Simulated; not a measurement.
Start of a relaxation of Ni-slab on Al2O3(0001)-slab (a run towards one local minimum of the spacing) (the planes next to the gap being Al below and Ni above; layers strained to one cell; started ferromagnetic):

```xyz
36
Lattice="4.8710 0.0000 0.0000 -2.4355 4.2184 0.0000 0.0000 0.0000 34.4840" Properties=species:S:1:pos:R:3 pbc="T T T"
Al     0.0000     0.0000    11.1875
Al     2.4355     1.4062     9.0000
Al     0.0000     2.8123    10.6940
Al     2.4355     1.4062    12.8815
O      3.3795     0.0000     9.8470
O      0.7457     1.2917     9.8470
O      1.4915     2.8123    12.0345
O     -0.7457     4.1040    12.0345
O     -0.7457     1.5206    12.0345
O     -1.6898     2.9268     9.8470
Al     2.4355     1.4062    15.5626
Al     0.0000     2.8123    13.3751
Al     0.0000     0.0000    15.0691
Al     0.0000     2.8123    17.2566
O      0.9440     1.4062    14.2221
O      3.1813     2.6978    14.2221
O      1.4915     0.0000    16.4096
O     -0.7457     1.2917    16.4096
O      1.6898     2.9268    16.4096
O      3.1813     0.1145    14.2221
Ni     0.0000     0.0000    19.4566
Ni    -1.2178     2.1092    19.4566
Ni     2.4355     0.0000    19.4566
Ni     1.2178     2.1092    19.4566
Ni     2.4355     2.8123    21.4658
Ni     3.6533     0.7031    21.4658
Ni     0.0000     2.8123    21.4658
Ni     1.2178     0.7031    21.4658
Ni     1.2178     3.5154    23.4750
Ni     2.4355     1.4062    23.4750
Ni    -1.2178     3.5154    23.4750
Ni     0.0000     1.4062    23.4750
Ni     0.0000     0.0000    25.4841
Ni    -1.2178     2.1092    25.4841
Ni     2.4355     0.0000    25.4841
Ni     1.2178     2.1092    25.4841
```
Starting moments (μB, in the order of the record's atoms Al Al Al Al O O O O O O Al Al Al Al O O O O O O Ni Ni Ni Ni Ni Ni Ni Ni Ni Ni Ni Ni Ni Ni Ni Ni): 0.0 0.0 0.0 0.0 0.0 0.0 0.0 0.0 0.0 0.0 0.0 0.0 0.0 0.0 0.0 0.0 0.0 0.0 0.0 0.0 0.7 0.7 0.7 0.7 0.7 0.7 0.7 0.7 0.7 0.7 0.7 0.7 0.7 0.7 0.7 0.7.

Level of theory: PBE+D3(BJ) (plane waves to 420 eV, PAW). No spin–orbit coupling. Its k-point mesh 8×8×1, Fermi–Dirac width 0.05 eV. A dipole correction is on.

Held fixed: the whole cell; x and y of atoms 29, 30, 31, 32, 33, 34, 35, 36 are held; free forces relaxed under 0.02 eV/Å.

What does it relax into, and how much energy is released?

The energy falls by 4.236 eV, and the end has space group P3, which the start had and the run cannot lower; the largest move of an atom within the cell is 1.083 Å (Al2).

```xyz
36
Lattice="4.8710 0.0000 0.0000 -2.4355 4.2184 0.0000 0.0000 0.0000 34.4840" Properties=species:S:1:pos:R:3 pbc="T T T"
Al     0.0000     0.0000    11.2593
Al     2.4355     1.4061    10.0833
Al     0.0000     2.8123    10.9681
Al     2.4355     1.4061    13.1453
O      3.3295    -0.0545    10.1303
O      0.7236     1.3622    10.1303
O      1.5137     2.7988    12.2661
O     -0.7452     4.1299    12.2661
O     -0.7685     1.5081    12.2661
O     -1.6176     2.9107    10.1303
Al     2.4355     1.4061    15.7256
Al     0.0000     2.8123    13.5912
Al     0.0000     0.0000    15.4154
Al     0.0000     2.8123    16.9948
O      0.9281     1.4048    14.4523
O      3.1880     2.7122    14.4523
O      1.5501     0.0500    16.5838
O     -0.8183     1.3175    16.5838
O      1.7037     2.8510    16.5838
O      3.1904     0.1014    14.4523
Ni     0.0000     0.0000    19.0762
Ni    -1.2113     2.0858    19.1592
Ni     2.4120     0.0061    19.1592
Ni     1.2348     2.1265    19.1592
Ni     2.4444     2.8185    21.1552
Ni     3.6542     0.6922    21.1552
Ni     0.0000     2.8123    21.1553
Ni     1.2079     0.7077    21.1552
Ni     1.2178     3.5154    23.1727
Ni     2.4355     1.4061    23.1640
Ni    -1.2178     3.5154    23.1727
Ni     0.0000     1.4061    23.1727
Ni     0.0000     0.0000    25.1907
Ni    -1.2178     2.1092    25.1881
Ni     2.4355     0.0000    25.1881
Ni     1.2178     2.1092    25.1881
```
Starting moments (μB, in the order of the record's atoms Al Al Al Al O O O O O O Al Al Al Al O O O O O O Ni Ni Ni Ni Ni Ni Ni Ni Ni Ni Ni Ni Ni Ni Ni Ni): 0.0 0.0 0.0 0.0 0.0 0.0 0.0 0.0 0.0 0.0 0.0 0.0 0.0 0.0 0.0 0.0 0.0 0.0 0.0 0.0 0.7 0.7 0.7 0.7 0.7 0.7 0.7 0.7 0.7 0.7 0.7 0.7 0.7 0.7 0.7 0.7.
